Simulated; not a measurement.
## ZnSe under a change: Se on a Zn site (antisite), symmetric start

The parent structure is a 24-atom supercell of ZnSe in the zinc blende structure (space group F-43m, No. 216; a = 5.6335 Å) at its relaxed geometry.

It is then changed as follows: one Zn atom is replaced by Se, atoms relaxed at fixed cell.

Calculations: PBEsol, PAW, 420 eV (scalar-relativistic without spin-orbit coupling). Settings: 4×3×4 k-points, 0.01 eV Fermi–Dirac smearing.

The pressure goes from zero to 1.4 GPa and the gap of the supercell falls by 0.39 eV to 0.85 eV. The total moment of the cell comes out as 0.0 μB and the energy gained by relaxation amounts to 2.00 eV. The largest displacement of a host atom from its site in the perfect cell amounts to 0.29 Å and the shift of the substituted atom off its lattice site amounts to 0.92 Å, both measured after taking out the median drift of the host atoms, which the coordinates below still contain.

Final structure:

```
Zn11Se13
1.0
    0.00000     5.63351     5.63351
    5.63351    -5.63351     5.63351
    5.63351     5.63351     0.00000
Se Zn
13 11
Direct
  0.49680   0.26059   0.49680
  0.49680   0.26059   0.00640
  0.66667   0.57062   0.66667
  0.66506   0.59179   0.16747
  0.81491   0.91073   0.81491
  0.81491   0.91073   0.37018
  0.00640   0.26059   0.49680
  0.00000   0.25282   0.00000
  0.16747   0.59179   0.66506
  0.16747   0.59179   0.16747
  0.37018   0.91073   0.81491
  0.33333   0.92077   0.33333
  0.00000   0.91447   0.00000
  0.01086   0.01681   0.49457
  0.15962   0.34253   0.15962
  0.15962   0.34253   0.68076
  0.33333   0.66984   0.33333
  0.34012   0.66049   0.82994
  0.49457   0.01681   0.01086
  0.49457   0.01681   0.49457
  0.68076   0.34253   0.15962
  0.66667   0.32263   0.66667
  0.82994   0.66049   0.34012
  0.82994   0.66049   0.82994
```

Cost of the whole job for the changed cell (relaxation, final SCF and bands): around 27 core-minutes (rough).

The cell is small, so the values are those of an ordered compound at a high defect concentration; dilute-limit values will differ. The defect started on the lattice site and moved off it along the threefold axis of the supercell; that threefold symmetry (P3m1) was kept, so it may sit on a saddle. Starting moments died away, wholly or in part, for Se on a Zn site (antisite); another magnetic solution may exist. The defect cell is spin-polarised and ends with 0.0 μB.
